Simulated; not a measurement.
**A computed series for ZnS: response to strain**

The parent structure is ZnS in the zinc blende structure (space group F-43m, No. 216).

```
ZnS
1.0
    0.00000     2.72175     2.72175
    2.72175     0.00000     2.72175
    2.72175     2.72175     0.00000
S Zn
1 1
Cartesian
  4.08262   4.08262   4.08262
  0.00000   0.00000   0.00000
```

Cartesian axes are those of the cell as printed.

Strains are applied to the cell and any free atomic positions relax; under biaxial strain the out-of-plane vector relaxes too; under stress the whole cell relaxes.

Computed with PBE (PAW; 420 eV plane waves; no spin-orbit coupling), earlier PAW set.

Notes on the quantities. energy relative to the base: free energy F.

| change | energy relative to the base | band gap | space group |
|---|---|---|---|
| base | 0 meV/atom | 2.01 eV | F-43m (No. 216) |
| biaxial strain −1.25 %, plane normal [001], relaxed out of plane | +1.8 meV/atom | 2.02 eV | I-4m2 (No. 119) |
| isotropic strain +1.88 % | +13 meV/atom | 1.78 eV | F-43m (No. 216) |
| uniaxial strain ε_xx = −0.38 % | +0.1 meV/atom | 2.02 eV | I-4m2 (No. 119) |
| uniaxial strain ε_yy = +0.56 % | +0.2 meV/atom | 1.98 eV | I-4m2 (No. 119) |
| uniaxial stress, 1 GPa compression along z | +1.2 meV/atom | 1.97 eV | I-4m2 (No. 119) |

Beyond what the load breaks, stability against distortions was not tested.
